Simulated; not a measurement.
## PtSe₂ in the CdI2 type structure (space group P-3m1, No. 164; layered, stacked along the Cartesian z axis)

PtSe2 is modelled in the trigonal space group P-3m1 (No. 164), the CdI2 type structure, Pearson symbol hP3. Lattice parameters: a = b = 3.731 Å, c = 5.256 Å, α = β = 90.00°, γ = 120.00°. Pt on 1a is surrounded by 6 Se at 2.515 Å (octahedral). Se on 2d sees 3 Pt at 2.515 Å (trigonal pyramidal). (Neighbours: up to the widest gap in distance over summed covalent radii, below 1.35, at either atom; cation-cation and far metal-metal contacts left out.)

All numbers come from r2SCAN+rVV10, scalar-relativistic without spin-orbit coupling. Γ-centred 14×14×9 mesh, Fermi–Dirac width 0.05 eV.

| Quantity | Result |
|---|---|
| Volume per atom | 21.12 Å³ |
| Density | 9.25 g/cm³ |
| Band gap | zero |
| Total energy | -7829.604 eV/atom (σ→0; compares only within this code and set-up) |

With Pt present, leaving out spin-orbit coupling can change the band edges. Whether these cells are dynamically stable was not tested. All final runs are without spin polarisation. The gap is zero because the valence and conduction bands overlap, by about 0.2 eV here; bulk PtSe2 is a semimetal.
